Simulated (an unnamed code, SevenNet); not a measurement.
**AlB2-type AlB2: properties by level of theory**

Reference values: lattice constant a 3.006 Å (measured, 300 K, not corrected to a static lattice, Al-deficient sample, Al0.89B2; as tabulated in Loa et al. (2002), arXiv:cond-mat/0206051); lattice parameter c 3.255 Å (measured, 300 K, not corrected to a static lattice, Al-deficient sample, Al0.89B2; as tabulated in Loa et al. (2002), arXiv:cond-mat/0206051).

```json
[
 {"level (code)": "SevenNet-l3i5", "equilibrium lattice constant a (Å)": "3.007", "c axis length (Å)": "3.278"},
 {"level (code)": "PBEsol (unnamed code)", "equilibrium lattice constant a (Å)": "2.997", "c axis length (Å)": "3.266"},
 {"level (code)": "revPBE (unnamed code)", "equilibrium lattice constant a (Å)": "3.020", "c axis length (Å)": "3.311"},
 {"level (code)": "r²SCAN (unnamed code)", "equilibrium lattice constant a (Å)": "2.993", "c axis length (Å)": "3.270"},
 {"level (code)": "B3LYP (VWN-RPA form) (unnamed code)", "equilibrium lattice constant a (Å)": "2.999", "c axis length (Å)": "3.307"},
 {"level (code)": "r²SCAN0 (unnamed code)", "equilibrium lattice constant a (Å)": "2.984", "c axis length (Å)": "3.265"}
]
```

Differences from the reference values (errors of the level alone only where the reference is corrected to a static lattice):

```json
[
 {"level": "SevenNet-l3i5", "lattice constant a (%)": "+0.03", "lattice parameter c (%)": "+0.71"},
 {"level": "PBEsol", "lattice constant a (%)": "-0.30", "lattice parameter c (%)": "+0.34"},
 {"level": "revPBE", "lattice constant a (%)": "+0.47", "lattice parameter c (%)": "+1.72"},
 {"level": "r²SCAN", "lattice constant a (%)": "-0.43", "lattice parameter c (%)": "+0.46"},
 {"level": "B3LYP (VWN-RPA form)", "lattice constant a (%)": "-0.23", "lattice parameter c (%)": "+1.60"},
 {"level": "r²SCAN0", "lattice constant a (%)": "-0.73", "lattice parameter c (%)": "+0.31"}
]
```

Nearest: lattice constant a, not ranked (reference at room or unstated temperature); lattice parameter c, not ranked (reference at room or unstated temperature).

Machine-learned potentials (SevenNet-l3i5) are trained on DFT data: a solid inside that data is no test of them.

The unnamed code's density-functional and Hartree–Fock values are scalar-relativistic unless marked +SOC, with PAW data made under PBE.

Differences are worked out from the printed values.

Static lattice: no zero-point or thermal effects.

The unnamed code is an electronic-structure program.
